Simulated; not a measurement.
**Refining one setting for the (100) slab of PbO2 (cut from a parent of space group no. 136; 12 atoms in the cell)**

```xyz
12
Lattice="3.4462 0.0000 0.0000 0.0000 5.0494 0.0000 0.0000 0.0000 19.0281" Properties=species:S:1:pos:R:3 pbc="T T T"
Pb     0.0000     0.0000     9.0331
Pb     1.7231     2.5247     6.5356
Pb     0.0000     0.0000    14.0281
Pb     1.7231     2.5247    11.5306
O      0.0000     1.5523     5.5737
O      0.0000     3.4971     7.4975
O      1.7231     4.0770     5.0000
O      1.7231     0.9724     8.0712
O      0.0000     1.5523    10.5687
O      0.0000     3.4971    12.4924
O      1.7231     4.0770     9.9950
O      1.7231     0.9724    13.0662
```

Method: PBE, PAW files (plane waves).

The starting cell comes from a database of computed structures (which also holds hypothetical and non-ambient phases and stackings), without a prior relaxation at this level. The slab is cut from that crystal, and its faces are unrelaxed. Its lattice was rescaled in the plane by a random factor within 2.5 % of one. Spin polarisation is off, though cut faces can carry moments; the slab shows no gap. The two faces of this cut differ (one ends in Pb, the other in O), so the slab carries a dipole, and no dipole correction was used. The energy therefore converges slowly with the vacuum and is still rising at the last row, which is not yet the limit of an isolated slab.

Held fixed: basis.ecutwfc = 420 eV; kpoints.mp_grid.grid = 7 5 1; hamiltonian.xc = pbe; hamiltonian.pseudopotentials = {kind: paw} (the program's default PAW files); scf.occupations.method = gaussian; scf.occupations.width = 0.05 eV.

ΔF is the free energy per atom less that of the last row (28.0).

The series runs over vacuum between outermost atoms (Å) = 3.0; 4.0; 5.0; 6.0; 8.0; 10.0; 12.0; 15.0; 18.0; 22.0; 28.0.

From which setting on does the energy stay within 2 meV/atom of the last one?

From vacuum between outermost atoms (Å) = 18.0 on; the one before it is off by 2.8 meV/atom. This holds against the last row only, not against an isolated slab.

```tsv
vacuum between outermost atoms (Å)	ΔF (meV/atom)	largest force (eV/Å)	plane waves	iterations
3.0	-56.1	0.910	4095	19
4.0	-29.0	0.775	4425	21
5.0	-19.0	0.813	4789	20
6.0	-13.9	0.834	5129	21
8.0	-8.7	0.856	5835	27
10.0	-6.0	0.869	6485	19
12.0	-4.3	0.878	7157	20
15.0	-2.8	0.886	8191	20
18.0	-1.76	0.892	9229	18
22.0	-0.85	0.897	10561	20
28.0	0.00	0.902	12633	20
```

Left out of this page: 1 run of the series outside the window shown, repeating another row's setting, or not comparable.

Keys are those of the program.
